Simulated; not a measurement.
Defect: Si-vacancy pair (Si on one host Hf site, one O site vacant) in monoclinic HfO2, charge state +2. The step: a nearby O atom hops onto the vacant site (Si-vacancy distance between ideal sites 2.05 Å before the hop and 2.07 Å after it); the atom moves 2.79 Å along (0.12, -0.48, 0.21) of the unit cell; the moving atom starts with neighbours Hf at 2.16, Hf at 2.23; Si at 1.76 Å and ends with Hf at 2.19; Si at 1.69 Å. DFT values are from the program (plane-wave PAW, 420 eV unless said) in a cell of 96 host sites, spin-restricted, static, with no finite-size correction. The charge state is imposed; whether it is stable for some Fermi level was not computed. Forms of the defect that were not tried may lie lower. The start lies 0.31 eV above the lowest site run (PBE). For the PBE band: the saddle point's order was not checked.

```csv
Level,Forward barrier (eV),Cost of the band or of the saddle's single point
"PBE, the Γ point alone, band relaxed",1.21,around 60 core-minutes (rough)
"PBE, a 2×2×2 k-point mesh shifted by half a step, same geometries",1.20,roughly 9 core-minutes
"r2SCAN at 500 eV, the Γ point alone, same geometries",(withheld),about 2.7 core-minutes (a rough figure)
```

Question: What belongs in the gaps?

Answer: 
- r2SCAN at 500 eV, the Γ point alone, same geometries, Forward barrier (eV): 1.29

The program is an electronic-structure code.
